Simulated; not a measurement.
# By hand: surface energy of the NbC(100) slab, the mean of its two faces

We look at the surface energy of the NbC(100) slab, the mean of its two faces. Reaction: 4 NbC (rock salt) → cell A.

A: a slab of NbC (rock salt, Fm-3m) cut along (100), 8 atoms, oblique cell of 3.17 × 4.49 Å (10.1 Å²), symmetry P4/nmm, 6.8 Å thick under 16 Å of vacuum, in-plane vectors held at the crystal's; planes from bottom to top: NbC × 4; all atoms within 0.5 Å of the crystal's sites, so no reconstruction; spin state with PBE: run without spin.

Setting: static, neutral cells (PAW) whose structures rest at the PBE level. The program runs with its default PAW set. A dispersion term (D3(BJ), or D4 for r2SCAN) was computed beside these levels and is taken off wherever the name lacks it.

Total energies of the cells in eV, at zero smearing width. They compare only within one column; the weights balance every element.

```json
[
 {"cell": "A: NbC(100) slab", "atoms": "8", "weight": "+1", "PBE": "-19215.46921"},
 {"cell": "NbC (rock salt)", "atoms": "2", "weight": "−4", "PBE": "-4804.31268"}
]
```

PBE: (-19215.46921) − 4 × (-4804.31268) = 1.7815 eV; dividing by 2 × 10.059 Å² and converting at 16.022 J/m² per eV/Å² gives 1.42 J/m².
